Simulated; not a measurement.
## CdIn2Te4: strain along the normal

CdIn2Te4 (I-4, 34.475 Å³/atom and stress up to 0.01 GPa in the relaxed cell, c along z) under an equal strain ε in the (001) plane with the normal axis free, as in a coherent film. PBEsol in a plane-wave DFT program (PAW, default set), 420 eV, 8×8×8 Γ-centred mesh, Fermi-Dirac smearing 0.05 eV; ions are relaxed, or left where forces stay under 0.02 eV/Å, within the symmetry of each cell.

Here s stands for strain and y for normal strain.

| strain (%) | normal strain (%) |
|---|---|
| -3.00 | ? |
| -1.50 | 1.58 |
| -0.75 | 0.82 |
| 0.00 | 0.00 |
| 0.75 | -0.79 |
| 1.50 | -1.60 |

### Question
Using a straight line, estimate the missing y at s = -3.00 from the other rows, showing the fit.

### Answer
Means: s 0, y 0.002. About the means, the sum of products is -5.9775 and the sum of squares of s is 5.6250; the slope is their ratio. Least squares gives y = 0.002 - 1.0627·s. Residuals (row less fit): -0.016, 0.021, -0.002, 0.005, -0.008; standard error 0.016 (degrees of freedom: 3). The slope, -1.063 ± 0.007, is the elastic response of the normal axis, −2C13/C33. At the withheld row, y = 0.002 - 1.0627 × (-3.00) = 3.190%. The calculation gives 3.11%, 0.080% below the prediction (1.7 % of the range of y in the table). The row lies outside the fitted rows, so this is an extrapolation. From the scatter of the fitted rows alone, a prediction at this place has a standard error of 0.027%, so the miss is 3.0 times that.

A polynomial of degree 2 through the 8 other runs of the series gives 3.11 there, so most of the miss is curvature that the fit leaves out. The start is a measured cell from the literature; how it stands against other phases or cation orders wasn't checked. Spin-orbit coupling is left out, which can shift these values for the heavy elements here. Rows are the converged runs of the series near zero and its far end; series whose fitted rows scatter by over a few per cent of the range, as at a crossing or softening among them, aren't shown in this form, nor equations of state whose B0' disagrees with the runs' pressures. Most that stay on the fit to the last digits aren't either.
